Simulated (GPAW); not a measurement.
σxx against uniaxial strain in rock-salt MgSe (space group 225): C11 (GPAW, LDA)

```
MgSe
1.0
    0.00000     2.69662     2.69662
    2.65617     0.00000     2.69662
    2.65617     2.69662     0.00000
Mg Se
1 1
Direct
  0.00000   0.00000   0.00000
  0.50000   0.50000   0.50000
```

Computed with LDA (Perdew-Wang 92), GPAW PAW datasets LDA (gpaw-data 1.0.1) (plane waves; GPAW 25.7.0). Settings: mode = pw; ecut = 780 eV; xc = LDA; kpts = 12 12 12; mesh shift (steps) = 0 0 0; occupations.name = fermi-dirac; occupations.width = 0.01 eV; nbands = -4; convergence.density = 1e-06 e/electron; convergence.energy = 1e-06 eV/electron; convergence.bands = -2; symmetry.symmorphic = false; symmetry.tolerance = 0.0005; maxiter = 120. The cell above is the first row's. The rows stretch one cube axis (x) by the strain ε and hold the other two. Stress is positive in tension. In all rows fractional positions and the k mesh are held.

| ε (%) | σxx (GPa) |
|---|---|
| -1.5 | ? |
| -1.0 | -1.43 |
| -0.5 | -0.69 |
| 0.0 | 0.01 |
| 0.5 | 0.66 |
| 1.0 | 1.29 |
| 1.5 | 1.87 |
| 2.0 | 2.42 |

Fit σxx of the 7 rows that show it with a parabola. Least squares gives σxx = 0.006 + 1.3579·ε - 0.0757·ε². Residuals (row less fit): -0.002, 0.002, 0.004, -0.006, 0.002, -0.003, 0.001; standard error 0.004 (degrees of freedom: 4). The slope at ε = 0, 1.3579 GPa per cent, gives C11 ≈ 100 × 1.3579 = 136 GPa, for the static lattice.

Question: Predict the withheld σxx at ε = -1.5 from the fit, and compare with the calculation.

Answer: σxx = 0.006 + 1.3579 × (-1.5) - 0.0757 × (-1.5)² = -2.201 GPa. The calculation gives -2.22 GPa, 0.019 GPa below the prediction (0.4 % of the range of σxx in the table). The row lies outside the fitted rows, so this is an extrapolation. From the scatter of the fitted rows alone, a prediction at this place has a standard error of 0.008 GPa, so the miss is 2.4 times that.

Carrying the step between the two nearest rows on in a straight line would have given -2.17, off by 0.05; series whose last step already gives the withheld value aren't shown. The reference cell has the volume at which an earlier scan in this program and functional put its minimum by a fit. This is one of several polymorphs. The runs keep the symmetry of the cell, so they don't test it for distortions. The unstrained cell stands at a pressure of -0.01 GPa, and the constants belong to that pressure. By symmetry this strain leaves no force on the atoms; the largest in the rows is 0.000 eV/Å. Cutoffs and mesh are single choices, not tested for convergence of this quantity. Series with a scatter that would blur these digits, or in which a gap closes, are not shown. Strain series were run only where this level's volume lies within 10 % of a first guess from the measured size.
